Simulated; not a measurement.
A computed series for BP: response to strain

Base system: BP in the zinc blende structure (space group F-43m, No. 216; a = 4.491 Å). Axes: x, y, z lie along the cube axes.

Strains are applied to the cell and any free atomic positions relax; under biaxial strain the out-of-plane vector relaxes too.

All numbers come from LDA/PAW, spin-orbit coupling left out.

| change | ratio −ε⊥/ε∥ | band gap | gap character | smallest direct gap |
|---|---|---|---|---|
| base | – | 1.14 eV | – | 3.43 eV |
| biaxial strain −2.50 %, plane normal [111], relaxed out of plane | 0.23 | 0.91 eV | indirect, Γ → F–Γ (11 % along) | 3.00 eV |
| biaxial strain −2.08 %, plane normal [111], relaxed out of plane | 0.22 | 0.96 eV | indirect, Γ → F–Γ (11 % along) | 3.08 eV |
| biaxial strain −1.67 %, plane normal [111], relaxed out of plane | 0.22 | 1.01 eV | indirect, Γ → F–Γ (16 % along) | 3.15 eV |
| biaxial strain −1.25 %, plane normal [111], relaxed out of plane | 0.22 | 1.05 eV | indirect, Γ → F–Γ (16 % along) | 3.23 eV |
| biaxial strain −0.42 %, plane normal [111], relaxed out of plane | – | 1.12 eV | indirect, Γ → F–Γ (16 % along) | 3.36 eV |
| biaxial strain +0.83 %, plane normal [111], relaxed out of plane | 0.21 | 1.10 eV | indirect, Γ → F–Γ (17 % along) | 3.29 eV |
| biaxial strain +1.25 %, plane normal [111], relaxed out of plane | 0.21 | 1.08 eV | indirect, Γ → F–Γ (17 % along) | 3.23 eV |
| biaxial strain +1.67 %, plane normal [111], relaxed out of plane | 0.20 | 1.06 eV | indirect, Γ → F–Γ (17 % along) | 3.17 eV |
| biaxial strain +2.50 %, plane normal [111], relaxed out of plane | 0.20 | 1.02 eV | indirect, Γ → F–Γ (17 % along) | 3.05 eV |

Semilocal Kohn–Sham gaps tend to fall short of experiment. No phonon test of stability was made. Labels are those of the standard path for the cell's own space group.
